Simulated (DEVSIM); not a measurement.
Device: Co/Ta2O5/p-Ge capacitor, at 300 K.

| layer (left to right) | material | thickness (nm) | Na (cm⁻³) |
|---|---|---|---|
| 1 | Ta2O5 | 21.0 | - |
| 2 | Ge | 11000 | 2.7e15 |

Metal gate on the left, work function 5 eV. Fixed charge at the semiconductor interface 1.2e11 cm⁻² (in units of +e); no interface traps.

The device is made up for the run: typed textbook-type constants, with dimensions and the other settings drawn at random. Values at 300 K.

```tsv
parameter	Ta2O5	Ge
gap (eV)	4.4	0.664
affinity (eV)	3.3	4
permittivity	24	16
Nc (cm⁻³)	-	1.04e19
Nv (cm⁻³)	-	6e18
```

Simulated with DEVSIM: 1D Poisson equation in equilibrium, Boltzmann statistics, complete ionisation; no quantum confinement or tunnelling. Metal contacts follow the ideal Schottky-Mott rule: no Fermi-level pinning, no interface dipoles.

Task: Tabulate band edges, carrier densities and field at 0.75 V on the gate.

Result: Energies count from the Fermi level of the right contact; mesh points crowd at the junctions.

```csv
x (μm),Ec (eV),Ev (eV),n (cm⁻³),p (cm⁻³),field (V/cm)
0.000,0.950,-3.450,< 1e2,< 1e2,-1700
0.001731,0.950,-3.450,< 1e2,< 1e2,-1700
0.005751,0.949,-3.451,< 1e2,< 1e2,-1700
0.01383,0.948,-3.452,< 1e2,< 1e2,-1700
0.01952,0.947,-3.453,< 1e2,< 1e2,-1700
0.02108,0.247,-0.417,7.5e14,5.8e11,11000
0.02305,0.249,-0.415,6.9e14,6.3e11,11000
0.03147,0.258,-0.406,4.9e14,9.0e11,11000
0.04988,0.277,-0.387,2.3e14,1.9e12,10000
0.09744,0.321,-0.343,4.2e13,1.0e13,8500
0.2272,0.406,-0.258,1.6e12,2.8e14,4700
0.7466,0.464,-0.200,1.6e11,2.7e15,33
1.897,0.465,-0.199,1.6e11,2.7e15,≈ 0
4.869,0.465,-0.199,1.6e11,2.7e15,≈ 0
9.284,0.465,-0.199,1.6e11,2.7e15,≈ 0
10.35,0.465,-0.199,1.6e11,2.7e15,≈ 0
10.76,0.465,-0.199,1.6e11,2.7e15,≈ 0
10.93,0.465,-0.199,1.6e11,2.7e15,≈ 0
10.99,0.465,-0.199,1.6e11,2.7e15,≈ 0
11.01,0.465,-0.199,1.6e11,2.7e15,≈ 0
11.02,0.465,-0.199,1.6e11,2.7e15,≈ 0
11.02,0.465,-0.199,1.6e11,2.7e15,≈ 0
```
